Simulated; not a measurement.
Response to strain in CdSe

The parent structure is CdSe in the wurtzite structure (space group P6_3mc, No. 186; a = 4.340 Å, c = 7.078 Å). Axes: x lies along a and z along c of the hexagonal cell.

Strains are applied to the cell and any free atomic positions relax; under biaxial strain the out-of-plane vector relaxes too.

The values are results of plane-wave PAW DFT at the r2SCAN level (unnamed code 500 eV), scalar-relativistic without spin-orbit coupling, earlier PAW set, not measurements.

```json
[
 {"variant": "base", "band gap": "1.10 eV", "electron mass": "0.093 mₑ along c, 0.100 mₑ across (at Γ)", "shortest interatomic distance": "265.5 pm"},
 {"variant": "biaxial strain −2.94 %, plane normal [001], relaxed out of plane", "band gap": "1.01 eV", "electron mass": "?", "shortest interatomic distance": "262.7 pm"},
 {"variant": "biaxial strain −0.20 %, plane normal [001], relaxed out of plane", "band gap": "1.10 eV", "electron mass": "?", "shortest interatomic distance": "265.3 pm"},
 {"variant": "isotropic strain −2.38 %", "band gap": "1.27 eV", "electron mass": "0.100 mₑ along c, 0.11 mₑ across (at Γ)", "shortest interatomic distance": "259.2 pm"},
 {"variant": "isotropic strain +3.74 %", "band gap": "0.84 eV", "electron mass": "0.080 mₑ along c, 0.085 mₑ across (at Γ)", "shortest interatomic distance": "275.3 pm"},
 {"variant": "isotropic strain +3.81 %", "band gap": "?", "electron mass": "0.080 mₑ along c, 0.085 mₑ across (at Γ)", "shortest interatomic distance": "275.5 pm"}
]
```

### Question
Complete the table.

### Answer

- biaxial strain −2.94 %, plane normal [001], relaxed out of plane, electron mass: 0.090 mₑ out of plane, 0.10 mₑ in plane (at Γ)
- biaxial strain −0.20 %, plane normal [001], relaxed out of plane, electron mass: 0.093 mₑ out of plane, 0.100 mₑ in plane (at Γ)
- isotropic strain +3.81 %, band gap: 0.83 eV

Effective masses come from finite differences of ±0.01 Å⁻¹. Stability against distortions was not tested.
